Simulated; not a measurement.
Start of a relaxation of (ZnO)9/(CdO)11 wurtzite (0001) superlattice on CdO (CdO held in this type, which need not be the stable form):

```
CELL_PARAMETERS angstrom
      3.66995     0.00000     0.00000
     -1.83498     3.17827     0.00000
      0.00000     0.00000    53.66707
ATOMIC_POSITIONS crystal
  Zn 0.33333 0.66667 0.00000
  O  0.33333 0.66667 0.03392
  Zn 0.66667 0.33333 0.04511
  O  0.66667 0.33333 0.07903
  Zn 0.33333 0.66667 0.09021
  O  0.33333 0.66667 0.12413
  Zn 0.66667 0.33333 0.13532
  O  0.66667 0.33333 0.16924
  Zn 0.33333 0.66667 0.18042
  O  0.33333 0.66667 0.21434
  Zn 0.66667 0.33333 0.22553
  O  0.66667 0.33333 0.25945
  Zn 0.33333 0.66667 0.27064
  O  0.33333 0.66667 0.30456
  Zn 0.66667 0.33333 0.31574
  O  0.66667 0.33333 0.34966
  Zn 0.33333 0.66667 0.36085
  O  0.33333 0.66667 0.39477
  Cd 0.66667 0.33333 0.40816
  O  0.66667 0.33333 0.44877
  Cd 0.33333 0.66667 0.46216
  O  0.33333 0.66667 0.50278
  Cd 0.66667 0.33333 0.51617
  O  0.66667 0.33333 0.55678
  Cd 0.33333 0.66667 0.57017
  O  0.33333 0.66667 0.61078
  Cd 0.66667 0.33333 0.62418
  O  0.66667 0.33333 0.66479
  Cd 0.33333 0.66667 0.67818
  O  0.33333 0.66667 0.71879
  Cd 0.66667 0.33333 0.73219
  O  0.66667 0.33333 0.77280
  Cd 0.33333 0.66667 0.78619
  O  0.33333 0.66667 0.82680
  Cd 0.66667 0.33333 0.84019
  O  0.66667 0.33333 0.88081
  Cd 0.33333 0.66667 0.89420
  O  0.33333 0.66667 0.93481
  Cd 0.66667 0.33333 0.94820
  O  0.66667 0.33333 0.98881
```

Method: PBE (plane waves to 420 eV, PAW). Spin–orbit coupling is left out. Its k-point mesh 12×12×1, Fermi–Dirac width 0.01 eV.

Held fixed: cell quantities a, b, angles; free forces relaxed under 0.02 eV/Å.

Question: What does it relax into, and how much energy is released?

Answer: The energy falls by 1.944 eV, and the end has space group P3m1, which the start had and the run cannot lower.

```
CELL_PARAMETERS angstrom
      3.66995     0.00000     0.00000
     -1.83498     3.17827     0.00000
      0.00000     0.00000    50.92441
ATOMIC_POSITIONS crystal
  Zn 0.33333 0.66667 0.00795
  O  0.33333 0.66667 0.04785
  Zn 0.66667 0.33333 0.04969
  O  0.66667 0.33333 0.08988
  Zn 0.33333 0.66667 0.09182
  O  0.33333 0.66667 0.13198
  Zn 0.66667 0.33333 0.13379
  O  0.66667 0.33333 0.17397
  Zn 0.33333 0.66667 0.17578
  O  0.33333 0.66667 0.21594
  Zn 0.66667 0.33333 0.21775
  O  0.66667 0.33333 0.25784
  Zn 0.33333 0.66667 0.25975
  O  0.33333 0.66667 0.29959
  Zn 0.66667 0.33333 0.30176
  O  0.66667 0.33333 0.34109
  Zn 0.33333 0.66667 0.34485
  O  0.33333 0.66667 0.38460
  Cd 0.66667 0.33333 0.39477
  O  0.66667 0.33333 0.43953
  Cd 0.33333 0.66667 0.45140
  O  0.33333 0.66667 0.49585
  Cd 0.66667 0.33333 0.50797
  O  0.66667 0.33333 0.55238
  Cd 0.33333 0.66667 0.56454
  O  0.33333 0.66667 0.60895
  Cd 0.66667 0.33333 0.62110
  O  0.66667 0.33333 0.66553
  Cd 0.33333 0.66667 0.67765
  O  0.33333 0.66667 0.72211
  Cd 0.66667 0.33333 0.73417
  O  0.66667 0.33333 0.77868
  Cd 0.33333 0.66667 0.79062
  O  0.33333 0.66667 0.83525
  Cd 0.66667 0.33333 0.84694
  O  0.66667 0.33333 0.89184
  Cd 0.33333 0.66667 0.90299
  O  0.33333 0.66667 0.94856
  Cd 0.66667 0.33333 0.95820
  O  0.66667 0.33333 0.00473
```
